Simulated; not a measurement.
ZrSiO4 (I4₁/amd, No. 141), band gap

Reference value: 6 eV (measured, temperature not stated, no zero-point or thermal correction, experimental value as cited; as tabulated in Pruneda and Artacho (2005), arXiv:cond-mat/0410737).

Problem. What do LDA, PBEsol+SOC, PBE-D3(BJ), PBE-D4, r²SCAN+SOC, r²SCAN-D4, r²SCAN+rVV10, HSE06+SOC, PBE0 give, and how far is each from the reference?

Solution. 
| level (code) | value (eV) | cell (Å³/atom) | difference (eV) |
|---|---|---|---|
| LDA | 4.66 | 10.90 | -1.34 |
| PBEsol+SOC | 4.70 (indirect) | 10.90 | -1.30 |
| PBE-D3(BJ) | 4.68 | 11.02 | -1.32 |
| PBE-D4 | 4.69 | 11.02 | -1.31 |
| r²SCAN+SOC | 5.31 (indirect) | 10.90 | -0.69 |
| r²SCAN-D4 | 5.27 | 10.89 | -0.73 |
| r²SCAN+rVV10 | 5.27 | 10.88 | -0.73 |
| HSE06+SOC | 6.53 (indirect) | 10.90 | +0.53 |
| PBE0 | 7.24 | 10.95 | +1.24 |

Once the reference is moved by up to 0.42 eV (a margin picked here for doubts on the reference and the settings, and for temperature and zero-point motion) and values within 0.03 eV count as equal, the nearest can be HSE06+SOC (+0.53 eV) or r²SCAN+SOC (-0.69 eV). By the same margin the farthest can be LDA (-1.34 eV), PBE-D3(BJ) (-1.32 eV), PBE-D4 (-1.31 eV) or PBE0 (+1.24 eV).

Density-functional gaps are differences of (generalised) Kohn–Sham levels of a static lattice; semilocal ones lie below quasiparticle gaps as a rule. Measured gaps hold zero-point and thermal shifts unless a correction is named. Spin–orbit coupling is included only where a level's name says +SOC; with heavier elements it mostly lowers gaps and can invert bands.  PBE-D3(BJ), PBE-D4, r²SCAN-D4, r²SCAN+rVV10, PBE0: the gap is read on the k mesh or supercell of the run alone and can be too large. Values are at the PBEsol cell; PBE-D3(BJ) at the level's own relaxed cell; PBE-D4 at the level's own equilibrium cell; r²SCAN-D4 at the level's own relaxed cell; r²SCAN+rVV10 at the level's own relaxed cell; PBE0 at the r²SCAN cell. Cutoffs and k meshes differ between the levels. The program's density-functional and Hartree–Fock values are scalar-relativistic unless marked +SOC, with PAW data made under PBE.

Differences are worked out from the printed values.

The program is a code for electronic structure.
